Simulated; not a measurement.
Start from CsPbF3 in the cubic perovskite structure (space group Pm-3m, No. 221; a = 4.814 Å).

Modification: a hydrostatic pressure of 0.3 GPa.

Levels (PAW): PBEsol (420 eV, no SOC); HSE06 (420 eV, no SOC).

The geometry is relaxed with PBEsol.

| Property | Value |
|---|---|
| PBEsol band gap | 2.59 eV |

Problem. What does HSE06 give at this geometry for the band gap?

Solution. The band gap goes up by 1.13 eV to 3.72 eV.

Single points use the geometry relaxed with PBEsol. HSE06 gaps are upper bounds (no full band path). Spin-orbit coupling, missing from the scalar runs, can matter with Pb. Load acts through the strain it causes; cell and atoms are relaxed under it. Stability against distortions was not tested. Many cubic perovskites are stable only at high temperature; tilts and polar distortions were not tested.
